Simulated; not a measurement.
# Pulling apart fcc Ag on a (100) plane

A periodic column of 6 atoms of fcc Ag on a (100) plane, 12.4 Å high with a cross-section of 8.60 Å², is opened rigidly by δ between two planes (Ag and Ag) that lie 2.07 Å apart in the crystal; no atom relaxes. E is the energy per area over the closed crystal. It reaches 1.66 J/m² at δ = 3.5 Å and 1.679 J/m² at 7 Å, which is taken as W, the work of separation into unrelaxed faces. Rose's binding relation, made for metals, has E = W·[1 - (1 + t)·exp(-t)] with t = δ/λ, so each row gives a t, and t should be a line through zero in δ. At large t a small error in W moves t much: 1 % in W is about 0.05 at t = 3. Computed with PBE (plane waves to 420 eV, PAW). All rows share a 14×14×4 k mesh and Fermi-Dirac smearing of 0.1 eV (energies taken to zero smearing), without spin polarisation or spin-orbit coupling.

```
δ (Å)     t  E (J/m²)
-----  ----  --------
0.30   0.55     0.176
0.45   0.82     0.333
0.60   1.10     0.503
0.80   1.47     0.724
1.00   1.84     0.924
1.70      ?         ?
```

**Question.** Using a straight line, estimate the missing t at δ = 1.70 from the other rows, showing the fit.

**Answer.** With u = δ - 0.63, the rows have u = -0.33000, -0.18000, -0.03000, 0.17000, 0.37000. Means: u 0, t 1.156. About the means, the sum of products is 0.56860 and the sum of squares of u is 0.30800; the slope is their ratio. Least squares gives t = 1.156 + 1.846·u. Residuals (row less fit): 0.003, -0.004, -0.001, 0.000, 0.001; standard error 0.003 (degrees of freedom: 3). The slope gives λ = 0.54 Å, and the line's value at δ = 0 is -0.01, where the relation has zero. The relation's largest opening stress is W/(e·λ) = 1.679/(2.718 × 0.54) × 10 = 11 GPa; the steepest step between computed openings has 11 GPa. At the withheld row, u = 1.07000, so t = 1.156 + 1.846 × 1.07000 = 3.131. The calculation gives 3.20, 0.069 above the prediction (2.6 % of the range of t in the table). The row lies outside the fitted rows, so this is an extrapolation.

 Openings of 0.15, 1.3, 2.2 and 2.8 Å were run too and aren't shown. Only series are tabulated where E rises all the way to W of 0.6 J/m² or more and the shown t lie near a line through zero, so the table doesn't show how often the relation holds.

In energy, the predicted t means E = 1.679 × [1 - (1 + 3.13)·exp(-3.13)] = 1.38 J/m², against 1.39 J/m² from the run.

Each row is one calculation, so residuals can be the form's limits or numerical noise.
